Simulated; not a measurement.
Base system: CoSi₂ (space group Fm-3m, No. 225; a = 5.315 Å; non-magnetic).

All numbers come from plane-wave PAW DFT at the r2SCAN level (unnamed code 500 eV), without spin-orbit coupling.

For the base:

The volume per atom is 12.51 Å³.

One thing is altered: the moments start antiparallel in the pattern ↑↓ in a 6-atom cell (cell doubled with q = (0, 0, 1/2) in the reciprocal basis of the base), and the cell is relaxed again.

Starting cell:

```xyz
6
Lattice="-2.6575 2.6575 0.0000 -2.6575 0.0000 -2.6575 -5.3149 -2.6575 2.6575" Properties=species:S:1:pos:R:3 pbc="T T T"
Co     0.0000     0.0000     0.0000
Co    -5.3149     0.0000     0.0000
Si    -6.6436    -1.3287     1.3287
Si    -6.6436     1.3287    -1.3287
Si    -3.9862    -1.3287     1.3287
Si    -3.9862     1.3287    -1.3287
```

Signs of the starting moments, in the order of the atoms: + − 0 0 0 0.

Problem. What does the calculation give for the volume per atom after the change?

Solution. The volume per atom stays 12.51 Å³.

Problem. What does the calculation give for the energy relative to the base after the change?

Solution. The energy is nearly the same (to 0.01 eV only: unlike meshes or grids).

Whether these cells are dynamically stable was not tested. Starting moments died away, wholly or in part, for ↑↓ start, q = (0, 0, 1/2), 6 atoms and the base; another magnetic solution may exist. The final runs are not spin-polarised. An odd electron count without spin: CoSi2.
